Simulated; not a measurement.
Base system: HgTe in the zinc blende structure (space group F-43m, No. 216; a = 6.651 Å).

Computed with PBE (PAW, spin-orbit coupling left out).

One change was made to it. Results:

The band gap stays zero; the space group stays F-43m (No. 216); the shortest interatomic distance shrinks by 0.705 Å, from 2.880 Å to 2.175 Å.

Question: Name the change that was made.
A) Hg → Au
B) Hg → Pd
C) Te → H

Answer: C, Te → H. For comparison, the shortest interatomic distance in the other runs: Hg → Pd gives 2.619 Å; Hg → Au gives 2.717 Å.

The substituted zinc blende structures are hypothetical phases: each was relaxed in the symmetry of its start and not tested for stability. No spin polarisation for HgH (odd electron count), PdTe and AuTe (odd electron count). The zero gap of HgTe is no artefact of the functional: the real material is a zero-gap semimetal. HgH, with an odd number of electrons per cell, can't have a gap without spin polarisation.
